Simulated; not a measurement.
Cs2AgBiBr6: stress against strain

Cs2AgBiBr6 (Fm-3m, 33.242 Å³/atom and stress up to 0.01 GPa in the relaxed cell) under an equal strain ε in the (111) plane with the normal axis free, as in a coherent film. LDA in a plane-wave DFT program (PAW, default set), 420 eV, 5×5×5 Γ-centred mesh, Fermi-Dirac smearing 0.05 eV; ions are relaxed, or left where forces stay under 0.02 eV/Å, within the symmetry of each cell. Against the start cell, which lies near the measured one, the relaxed cell differs by -6.2 % in volume; the values below rest on it. Stress is positive for a compressed cell.

Here s stands for strain and y for stress xx.

```csv
strain (%),stress xx (GPa)
-1.25,0.45
-0.63,0.22
0.00,-0.01
0.63,-0.22
1.25,-0.43
2.50,?
```

Fit y against s with a straight line, and predict the withheld value at s = 2.50.

Means: s 0, y 0.002. About the means, the sum of products is -1.3772 and the sum of squares of s is 3.9188; the slope is their ratio. Least squares gives y = 0.002 - 0.3514·s. Residuals (row less fit): 0.009, -0.003, -0.012, -0.001, 0.007; standard error 0.010 (degrees of freedom: 3). The slope gives the biaxial elastic modulus of this plane = 35.1 ± 0.5 GPa (± standard error of the fit, which holds the terms cut off). At the withheld row, y = 0.002 - 0.3514 × 2.50 = -0.876 GPa. The calculation gives -0.83 GPa, 0.046 GPa above the prediction (3.6 % of the range of y in the table). The row lies outside the fitted rows, so this is an extrapolation. From the scatter of the fitted rows alone, a prediction at this place has a standard error of 0.016 GPa, so the miss is 2.9 times that.

A polynomial of degree 2 through the 8 other runs of the series gives -0.82 there, so most of the miss is curvature that the fit leaves out. The primitive cell can neither tilt nor turn polar against its symmetry, as such crystals can under strain. The start is a measured cell from the literature; how it stands against other phases or cation orders wasn't checked. Spin-orbit coupling is left out, which can shift these values for the heavy elements here. Rows are the converged runs of the series near zero and its far end; series whose fitted rows scatter by over a few per cent of the range, as at a crossing or softening among them, aren't shown in this form, nor equations of state whose B0' disagrees with the runs' pressures. Most that stay on the fit to the last digits aren't either.
